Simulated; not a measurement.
Si on the 1x1 (111) surface of rock-salt TiN (cut with top plane Ti), one in a 2x2 cell, started at the site 'bridge Ti-Ti (span 3.0 Å)'

Host crystal: rock-salt TiN, a metal or without a clear band gap (PBE).

These are PBE (plane waves to 420 eV, PAW) values and carry that method's errors.

Slab: 29 atoms, 7.2 Å thick at the start under the adsorbate (thin: gaps and levels are the slab's own); k 5x5x1, smearing 0.1 eV, dipole-corrected; 12 atoms held, the rest relaxed; symmetry of the start imposed; no spin, no spin-orbit, no U, no dispersion correction. At the end it is bonded to 3 Ti. In PBE it is, or lies within 0.03 eV of, the lowest of the starts that converged.

adsorption energy against an atom of bulk silicon (not a free Si atom): -0.67 eV
work function of the top face: 5.03 eV
change of the work function: 0.39 eV
change of the step from the bottom to the top vacuum level, against the clean slab: 0.39 eV
energy released by relaxation: 0.83 eV
height of the binding atom over the mean of the host atoms within 0.3 Å of the top one: 3.511 bohr
nearest host atoms of the binding atom: Ti at 2.53 Å, Ti at 2.53 Å, Ti at 2.53 Å
largest move of a host atom: 0.03 Å
note: in the relaxation the adsorbate left its starting site by 0.9 Å
cost: very roughly 11 core-minutes

A negative adsorption energy means that the adsorbate is more stable on the surface than in its reference.
